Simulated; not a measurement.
Registries of TiSe2 on PtS2 (PtS2 octahedral (1T); TiSe2 octahedral (1T); layers strained to one cell); shifts give the in-plane place of Ti relative to Pt, in fractions of the cell, with the S facing TiSe2 at (1/3,2/3) and the far S at (2/3,1/3); energies are over the lowest registry tried, which need not be among these:

A. antiparallel, shifted by (1/3,2/3); facing atoms over hollows or bridges
B. parallel, shifted by (1/3,2/3); facing atoms over hollows or bridges
C. parallel, no shift; facing atoms over hollows or bridges
D. antiparallel, shifted by (2/3,1/3); facing atoms over hollows or bridges

Computed with PBE+D3(BJ) (plane waves to 420 eV, PAW). Scalar-relativistic, without spin–orbit coupling; the runs are not spin-polarised. A dipole correction is on.

Order them by energy over the lowest registry, lowest first.

C (0.0 meV/Å²), D (3.0 meV/Å²), A (3.7 meV/Å²), B (5.6 meV/Å²)
